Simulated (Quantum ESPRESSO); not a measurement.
The steps of a band-structure calculation for ZnPd (P4/mmm, 2 atoms in the cell) with Quantum ESPRESSO.

Computed with PBEsol, GBRV 1.5 ultrasoft (PBESOL) pseudopotentials (plane waves; Quantum ESPRESSO 7.5).

Step 1 (scf):

```fortran
&CONTROL
 calculation = 'scf'
 prefix = 'scf'
 outdir = './out'
 pseudo_dir = './'
 tprnfor = .true.
 tstress = .true.
/
&SYSTEM
 ibrav = 0
 celldm(1) = 5.4785768175
 nat = 2
 ntyp = 2
 ecutwfc = 50
 ecutrho = 400
 occupations = 'smearing'
 smearing = 'methfessel-paxton'
 degauss = 0.019992
/
&ELECTRONS
 conv_thr = 1.0d-10
 mixing_beta = 0.7
/
ATOMIC_SPECIES
Zn    65.3800  zn_pbesol_v1.uspp.F.UPF
Pd   106.4200  pd_pbesol_v1.4.uspp.F.UPF
CELL_PARAMETERS {alat}
   1.0000000000     0.0000000000     0.0000000000
   0.0000000000     1.0000000000     0.0000000000
   0.0000000000     0.0000000000     1.1541361605
ATOMIC_POSITIONS {crystal}
Zn    0.5000000000    0.5000000000    0.5000000000
Pd    0.0000000000    0.0000000000    0.0000000000
K_POINTS {automatic}
5 5 5  0 0 0
```

Step 2 (bands):

```fortran
&CONTROL
 calculation = 'bands'
 prefix = 'scf'
 outdir = './out'
 pseudo_dir = './'
 verbosity = 'high'
/
&SYSTEM
 ibrav = 0
 celldm(1) = 5.4785768175
 nat = 2
 ntyp = 2
 ecutwfc = 50
 ecutrho = 400
 occupations = 'smearing'
 smearing = 'methfessel-paxton'
 degauss = 0.019992
 nbnd = 25
/
&ELECTRONS
 conv_thr = 1.0d-10
 startingwfc = 'random'
 diago_thr_init = 1.0d-6
 diagonalization = 'cg'
/
ATOMIC_SPECIES
Zn    65.3800  zn_pbesol_v1.uspp.F.UPF
Pd   106.4200  pd_pbesol_v1.4.uspp.F.UPF
CELL_PARAMETERS {alat}
   1.0000000000     0.0000000000     0.0000000000
   0.0000000000     1.0000000000     0.0000000000
   0.0000000000     0.0000000000     1.1541361605
ATOMIC_POSITIONS {crystal}
Zn    0.5000000000    0.5000000000    0.5000000000
Pd    0.0000000000    0.0000000000    0.0000000000
K_POINTS {crystal_b}
12
  0.00000000   0.00000000   0.00000000  11  ! G
  0.00000000   0.50000000   0.00000000  11  ! X
  0.50000000   0.50000000   0.00000000  15  ! M
  0.00000000   0.00000000   0.00000000   9  ! G
  0.00000000   0.00000000   0.50000000  11  ! Z
  0.00000000   0.50000000   0.50000000  11  ! R
  0.50000000   0.50000000   0.50000000  15  ! A
  0.00000000   0.00000000   0.50000000   1  ! Z
  0.00000000   0.50000000   0.00000000   9  ! X
  0.00000000   0.50000000   0.50000000   1  ! R
  0.50000000   0.50000000   0.00000000   9  ! M
  0.50000000   0.50000000   0.50000000   1  ! A
```

Step 3 (bands.x):

```fortran
&BANDS
 prefix = 'scf'
 outdir = './out'
 filband = 'bands.dat'
 lsym = .false.
/
```

Output of bands (abridged):

```
     Atomic positions and unit cell read from directory:
     ./out/scf.save/

     Message from routine setup:
     using ibrav=0 with symmetry is DISCOURAGED, use correct ibrav instead
     G-vector sticks info
     --------------------
     sticks:   dense  smooth     PW     G-vecs:    dense   smooth      PW
     Sum         949     481    145                25597     9133    1633

     bravais-lattice index     =            0
   [... lines left out ...]
     unit-cell volume          =     189.7843 (a.u.)^3
   [... lines left out ...]
        k(    1) = (   0.0000000   0.0000000   0.0000000), wk =   0.0192308
        k(    2) = (   0.0000000   0.0454545   0.0000000), wk =   0.0192308
        k(    3) = (   0.0000000   0.0909091   0.0000000), wk =   0.0192308
   [... 101 lines left out ...]

     Dense  grid:    25597 G-vectors     FFT dimensions: (  36,  36,  45)

     Smooth grid:     9133 G-vectors     FFT dimensions: (  25,  25,  30)

     The potential is recalculated from file :
     ./out/scf.save/charge-density

     negative rho (up, down):  7.466E-02 0.000E+00

     Band Structure Calculation
     CG style diagonalization

     ethr =  1.00E-06,  avg # of iterations = 26.3

     End of band structure calculation

          k = 0.0000 0.0000 0.0000 (  1159 PWs)   bands (ev):

  -108.3656 -62.6885 -62.6885 -62.6741 -33.0690 -32.9732 -32.9732   7.8017
     9.6596   9.6629  10.3573  10.3573  10.5247  13.2215  13.5871  15.4068
    15.4068  15.7373  21.0796  25.4367  25.4367  27.7656  31.5253  32.4182
    36.4902

          k = 0.0000 0.0455 0.0000 (  1147 PWs)   bands (ev):

  -108.3656 -62.6886 -62.6885 -62.6740 -33.0687 -32.9758 -32.9730   7.8433
     9.6681   9.6745  10.3539  10.3604  10.5213  13.2349  13.5916  15.3501
    15.4044  15.7069  21.1795  25.0960  25.5107  27.7768  31.6571  32.6708
    36.4779

   [... 102 blocks of this kind left out ...]
```

Output of bands.x (abridged):

```
     Reading xml data from directory:

     ./out/scf.save/

     G-vector sticks info
     --------------------
     sticks:   dense  smooth     PW     G-vecs:    dense   smooth      PW
     Sum         949     481    145                25597     9133    1633

     negative rho (up, down):  7.466E-02 0.000E+00
     Reading collected, re-writing distributed wavefunctions
     high-symmetry point:  0.0000 0.0000 0.0000   x coordinate   0.0000
     high-symmetry point:  0.0000 0.5000 0.0000   x coordinate   0.5000
     high-symmetry point:  0.5000 0.5000 0.0000   x coordinate   1.0000
     high-symmetry point:  0.0000 0.0000 0.0000   x coordinate   1.7071
     high-symmetry point:  0.0000 0.0000 0.4332   x coordinate   2.1403
     high-symmetry point:  0.0000 0.5000 0.4332   x coordinate   2.6403
     high-symmetry point:  0.5000 0.5000 0.4332   x coordinate   3.1403
     high-symmetry point:  0.0000 0.0000 0.4332   x coordinate   3.8474
     high-symmetry point:  0.0000 0.5000 0.0000   x coordinate   3.8474
     high-symmetry point:  0.0000 0.5000 0.4332   x coordinate   4.2807
     high-symmetry point:  0.5000 0.5000 0.0000   x coordinate   4.2807
     high-symmetry point:  0.5000 0.5000 0.4332   x coordinate   4.7139

     Plottable bands (eV) written to file bands.dat.gnu
     Bands written to file bands.dat

   JOB DONE.
```

The starting cell comes from a database of published, mostly measured structures (it also holds non-ambient and calculated ones), without a prior relaxation at this level. Spin polarisation is off.
